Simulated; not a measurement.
A 55-atom cell of H interstitial in AlSc (Pm-3m), charge 0, off equilibrium (a step of a relaxation). All values below come from PBE, PAW (plane waves to 420 eV). 4×4×4 shifted k-points, no spin polarisation. The relaxation began from host sites. No random moves were made, so the site's symmetry is held. Other starts of this defect can end lower.

```
55
Lattice="10.138 0.000 0.000 0.000 10.138 0.000 0.000 0.000 10.138" Properties=species:S:1:pos:R:3 pbc="T T T"
Sc     1.626     1.665     1.690
Al     0.000     0.019    -0.244
Sc     1.724     1.729     5.117
Al     0.000     0.019     3.624
Sc     1.724     1.729     8.401
Al     0.000    -0.011     6.759
Sc     1.666     5.061     1.690
Al     0.000     3.389    -0.050
Sc     1.712     5.085     5.072
Al     0.000     3.389     3.430
Sc     1.712     5.085     8.446
Al     0.000     3.427     6.759
Sc     1.662     8.465     1.690
Al     0.000     6.761    -0.020
Sc     1.722     8.425     5.090
Al     0.000     6.761     3.400
Sc     1.722     8.425     8.428
Al     0.000     6.748     6.759
Sc     5.069     1.686     1.690
Al     3.351     0.022     0.002
Sc     5.069     1.696     5.053
Al     3.351     0.022     3.377
Sc     5.069     1.696     8.465
Al     3.411    -0.006     6.759
Sc     5.069     5.060     1.690
Al     3.359     3.368     0.026
Sc     5.069     5.074     5.018
Al     3.359     3.368     3.353
Sc     5.069     5.074     8.500
Al     3.435     3.419     6.759
Sc     5.069     8.485     1.690
Al     3.375     6.767     0.034
Sc     5.069     8.458     5.038
Al     3.375     6.767     3.346
Sc     5.069     8.458     8.479
Al     3.438     6.749     6.759
Sc     8.513     1.665     1.690
Al     6.787     0.022     0.002
Sc     8.414     1.729     5.117
Al     6.787     0.022     3.377
Sc     8.414     1.729     8.401
Al     6.727    -0.006     6.759
Sc     8.472     5.061     1.690
Al     6.779     3.368     0.026
Sc     8.426     5.085     5.072
Al     6.779     3.368     3.353
Sc     8.426     5.085     8.446
Al     6.703     3.419     6.759
Sc     8.476     8.465     1.690
Al     6.763     6.767     0.034
Sc     8.416     8.425     5.090
Al     6.763     6.767     3.346
Sc     8.416     8.425     8.428
Al     6.701     6.749     6.759
H      0.000     0.201     1.690
```

**Question.** Which atoms (counted from 1) feel the largest forces, and how much energy is released by the end of this relaxation?

**Answer.** 
```json
[
 {"atom": "H55", "Fx": "0.00", "Fy": "-0.17", "Fz": "0.00", "size (eV/Å)": "0.17"},
 {"atom": "Sc13", "Fx": "-0.03", "Fy": "0.05", "Fz": "0.00", "size (eV/Å)": "0.05"},
 {"atom": "Sc49", "Fx": "0.03", "Fy": "0.05", "Fz": "0.00", "size (eV/Å)": "0.05"},
 {"atom": "Sc1", "Fx": "0.02", "Fy": "0.05", "Fz": "0.00", "size (eV/Å)": "0.05"},
 {"atom": "Sc37", "Fx": "-0.02", "Fy": "0.05", "Fz": "0.00", "size (eV/Å)": "0.05"},
 {"atom": "Al34", "Fx": "-0.02", "Fy": "0.02", "Fz": "-0.04", "size (eV/Å)": "0.05"},
 {"atom": "Al32", "Fx": "-0.02", "Fy": "0.02", "Fz": "0.04", "size (eV/Å)": "0.05"},
 {"atom": "Al50", "Fx": "0.02", "Fy": "0.02", "Fz": "0.04", "size (eV/Å)": "0.05"},
 {"atom": "Al52", "Fx": "0.02", "Fy": "0.02", "Fz": "-0.04", "size (eV/Å)": "0.05"},
 {"atom": "Al10", "Fx": "0.00", "Fy": "-0.02", "Fz": "-0.03", "size (eV/Å)": "0.03"},
 {"atom": "Al8", "Fx": "0.00", "Fy": "-0.02", "Fz": "0.03", "size (eV/Å)": "0.03"},
 {"atom": "Al48", "Fx": "-0.02", "Fy": "0.03", "Fz": "0.00", "size (eV/Å)": "0.03"},
 {"atom": "Al30", "Fx": "0.02", "Fy": "0.03", "Fz": "0.00", "size (eV/Å)": "0.03"},
 {"atom": "Al44", "Fx": "0.01", "Fy": "-0.02", "Fz": "0.02", "size (eV/Å)": "0.03"},
 {"atom": "Al26", "Fx": "-0.01", "Fy": "-0.02", "Fz": "0.02", "size (eV/Å)": "0.03"},
 {"atom": "Al28", "Fx": "-0.01", "Fy": "-0.02", "Fz": "-0.02", "size (eV/Å)": "0.03"},
 {"atom": "Al46", "Fx": "0.01", "Fy": "-0.02", "Fz": "-0.02", "size (eV/Å)": "0.03"},
 {"atom": "Al36", "Fx": "0.02", "Fy": "-0.02", "Fz": "0.00", "size (eV/Å)": "0.03"},
 {"atom": "Al54", "Fx": "-0.02", "Fy": "-0.02", "Fz": "0.00", "size (eV/Å)": "0.03"},
 {"atom": "Sc5", "Fx": "-0.02", "Fy": "-0.01", "Fz": "0.01", "size (eV/Å)": "0.02"},
 {"atom": "Sc41", "Fx": "0.02", "Fy": "-0.01", "Fz": "0.01", "size (eV/Å)": "0.02"},
 {"atom": "Sc3", "Fx": "-0.02", "Fy": "-0.01", "Fz": "-0.01", "size (eV/Å)": "0.02"},
 {"atom": "Sc39", "Fx": "0.02", "Fy": "-0.01", "Fz": "-0.01", "size (eV/Å)": "0.02"},
 {"atom": "Al40", "Fx": "-0.01", "Fy": "-0.01", "Fz": "0.02", "size (eV/Å)": "0.02"},
 {"atom": "Al22", "Fx": "0.01", "Fy": "-0.01", "Fz": "0.02", "size (eV/Å)": "0.02"},
 {"atom": "Al38", "Fx": "-0.01", "Fy": "-0.01", "Fz": "-0.02", "size (eV/Å)": "0.02"},
 {"atom": "Al20", "Fx": "0.01", "Fy": "-0.01", "Fz": "-0.02", "size (eV/Å)": "0.02"},
 {"atom": "Sc43", "Fx": "0.00", "Fy": "0.02", "Fz": "0.00", "size (eV/Å)": "0.02"},
 {"atom": "Sc7", "Fx": "0.00", "Fy": "0.02", "Fz": "0.00", "size (eV/Å)": "0.02"},
 {"atom": "Al6", "Fx": "0.00", "Fy": "0.02", "Fz": "0.00", "size (eV/Å)": "0.02"},
 {"atom": "Sc31", "Fx": "0.00", "Fy": "-0.01", "Fz": "0.00", "size (eV/Å)": "0.01"},
 {"atom": "Al24", "Fx": "0.01", "Fy": "0.00", "Fz": "0.00", "size (eV/Å)": "0.01"},
 {"atom": "Al42", "Fx": "-0.01", "Fy": "0.00", "Fz": "0.00", "size (eV/Å)": "0.01"},
 {"atom": "Sc51", "Fx": "0.00", "Fy": "0.00", "Fz": "0.01", "size (eV/Å)": "0.01"},
 {"atom": "Sc53", "Fx": "0.00", "Fy": "0.00", "Fz": "-0.01", "size (eV/Å)": "0.01"},
 {"atom": "Sc17", "Fx": "0.00", "Fy": "0.00", "Fz": "-0.01", "size (eV/Å)": "0.01"},
 {"atom": "Sc15", "Fx": "0.00", "Fy": "0.00", "Fz": "0.01", "size (eV/Å)": "0.01"},
 {"atom": "Sc33", "Fx": "0.00", "Fy": "0.01", "Fz": "0.00", "size (eV/Å)": "0.01"},
 {"atom": "Sc35", "Fx": "0.00", "Fy": "0.01", "Fz": "0.00", "size (eV/Å)": "0.01"},
 {"atom": "Al14", "Fx": "0.00", "Fy": "0.00", "Fz": "0.01", "size (eV/Å)": "0.01"},
 {"atom": "Al16", "Fx": "0.00", "Fy": "0.00", "Fz": "-0.01", "size (eV/Å)": "0.01"},
 {"atom": "Sc19", "Fx": "0.00", "Fy": "-0.01", "Fz": "0.00", "size (eV/Å)": "0.01"},
 {"atom": "Al18", "Fx": "0.00", "Fy": "-0.01", "Fz": "0.00", "size (eV/Å)": "0.01"},
 {"atom": "Al4", "Fx": "0.00", "Fy": "0.00", "Fz": "-0.01", "size (eV/Å)": "0.01"},
 {"atom": "Al2", "Fx": "0.00", "Fy": "0.00", "Fz": "0.01", "size (eV/Å)": "0.01"},
 {"atom": "Sc45", "Fx": "0.00", "Fy": "0.00", "Fz": "0.00", "size (eV/Å)": "0.00"},
 {"atom": "Sc11", "Fx": "0.00", "Fy": "0.00", "Fz": "0.00", "size (eV/Å)": "0.00"},
 {"atom": "Sc9", "Fx": "0.00", "Fy": "0.00", "Fz": "0.00", "size (eV/Å)": "0.00"},
 {"atom": "Sc47", "Fx": "0.00", "Fy": "0.00", "Fz": "0.00", "size (eV/Å)": "0.00"},
 {"atom": "Al12", "Fx": "0.00", "Fy": "0.00", "Fz": "0.00", "size (eV/Å)": "0.00"},
 {"atom": "Sc21", "Fx": "0.00", "Fy": "0.00", "Fz": "0.00", "size (eV/Å)": "0.00"},
 {"atom": "Sc23", "Fx": "0.00", "Fy": "0.00", "Fz": "0.00", "size (eV/Å)": "0.00"},
 {"atom": "Sc27", "Fx": "0.00", "Fy": "0.00", "Fz": "0.00", "size (eV/Å)": "0.00"},
 {"atom": "Sc29", "Fx": "0.00", "Fy": "0.00", "Fz": "0.00", "size (eV/Å)": "0.00"},
 {"atom": "Sc25", "Fx": "0.00", "Fy": "0.00", "Fz": "0.00", "size (eV/Å)": "0.00"}
]
```
Relaxation lowers the energy by 0.033 eV.
